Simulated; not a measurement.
The reference is LiCl in the rock salt structure (space group Fm-3m, No. 225; a = 5.150 Å). Axes: x, y, z lie along the cube axes.

Calculations: PBE (PAW; 420 eV plane waves; scalar-relativistic without spin-orbit coupling).

The change: the cell is stretched by 2.50 % along z with no lateral relaxation, atoms relaxed at fixed cell.

### Question
Predict the stress tensor and what it implies for the stiffness.

### Answer
Stress of the strained cell less that of the base (GPa, compression positive):
```
  -0.52    0.00    0.00
   0.00   -0.52    0.00
   0.00    0.00   -1.10
```

Then −Δσ_ii/ε with ε = 0.0250 gives secant stiffness values (nonlinear terms included at this strain): C33 ≈ 44 GPa, C13 ≈ 21 GPa and C23 ≈ 21 GPa.

Stability against distortions was not tested.
